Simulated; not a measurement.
We look at the energy of the reaction as written. Reaction: 1/2 cell B → cell A. A negative value means that the right-hand side lies lower.

Cell A: a layer of GeP3 (R-3m), 8 atoms, hexagonal cell of 7.03 Å (42.9 Å²), symmetry P-3m1 within 0.02 Å, 1.2 Å thick under 16 Å of vacuum, in-plane vectors held at the crystal's; planes from bottom to top: GeP3 × 2; all atoms within 0.5 Å of the crystal's sites, so no reconstruction; spin state with PBE: run without spin, k-point mesh 5×5×1.
```
CELL_PARAMETERS angstrom
      7.03448     0.00000     0.00000
     -3.51724     6.09204     0.00000
      0.00000     0.00000    17.22540
ATOMIC_POSITIONS crystal
  Ge 0.00000 0.00000 0.47789
  P  0.97363 0.48681 0.46392
  P  0.51319 0.48681 0.46392
  P  0.51319 0.02637 0.46392
  P  0.82015 0.17985 0.53608
  P  0.35970 0.17985 0.53608
  P  0.82015 0.64030 0.53608
  Ge 0.33333 0.66667 0.52211
```

Cell B: a slab of GeP3 (R-3m) cut along (0001), 16 atoms, hexagonal cell of 7.03 Å (42.9 Å²), symmetry P-3m1 within 0.02 Å, 4.6 Å thick under 16 Å of vacuum, in-plane vectors held at the crystal's; planes from bottom to top: GeP3 × 4, in two layers joined by Ge–P contacts somewhat longer than the Ge–P bonds within a layer; all atoms within 0.5 Å of the crystal's sites, so no reconstruction; spin state with PBE: run without spin, k-point mesh 5×5×1.
```xyz
16
Lattice="7.0345 0.0000 0.0000 -3.5172 6.0920 0.0000 0.0000 0.0000 20.4000" Properties=species:S:1:pos:R:3 pbc="T T T"
Ge     0.0000     0.0000     7.9008
P      5.2180     3.0126     7.9938
P      1.8165     3.0126     7.9938
P      3.5172     0.0668     7.9938
P      5.1573     1.0838     9.1106
P      1.8772     1.0838     9.1106
P      3.5172     3.9244     9.1106
Ge     0.0000     4.0614     9.2582
Ge     3.5172     2.0307    11.1418
P      1.6400     5.0082    11.2894
P      0.0000     2.1676    11.2894
P     -1.6400     5.0082    11.2894
P      0.0000     6.0252    12.4062
P      1.7008     3.0794    12.4062
P     -1.7008     3.0794    12.4062
Ge     0.0000     0.0000    12.4992
```

Computed with an electronic-structure code (plane waves, PAW), its PAW set soft_1, cutoff 420 eV. The structures are at rest with PBE+D3(BJ), within the held lattices; other levels are single points on them. Neutral cells; Fermi-Dirac smearing of at most 0.05 eV in the solids, energies taken to zero width. The lattices are those relaxed with PBE+D3(BJ), so at other levels the solids can be strained, which adds to the spread. A dispersion term (D3(BJ), or D4 for r2SCAN) was computed beside these levels and is taken off wherever the name lacks it. Space groups of crystals are read within 0.01 Å. Nuclei at rest; no vibrational terms. No structure search was made; lower ones may exist. No correction for cell size.

**Question.** Give the value at the level PBE.

**Answer.** 1.34 eV, for 1/2 cell B → cell A.

**Question.** How does the value move with the functional?

**Answer.** 
```
Functional  value (eV)  less PBE
----------  ----------  --------
PBE+D3(BJ)        2.09      0.75
```

The levels shown span 0.75 eV, from PBE (1.34) to PBE+D3(BJ) (2.09).

The program is a code for electronic structure.
